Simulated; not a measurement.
Base system: Ni3Sn (space group P6_3/mmc, No. 194; a = 5.231 Å, c = 4.193 Å; non-magnetic).

Computed with an electronic-structure code, PBEsol, PAW, cutoff 420 eV, no spin-orbit coupling.

For the base:

Lattice parameter a: 523.1 pm
Band gap: zero

The change: Te takes the place of Sn on all its sites; the structure is relaxed again.

Q: Estimate the effect on the lattice parameter a.

A: The lattice parameter a goes up by 3.7 pm (523.1 pm → 526.8 pm).

Q: Predict the new band gap.

A: The band gap stays zero.

Stability against distortions was not tested. For Ni3Te in this form, whether it has been made was not checked. Starting moments died away, wholly or in part, for Sn → Te and the base; another magnetic solution may exist. The final runs are not spin-polarised.
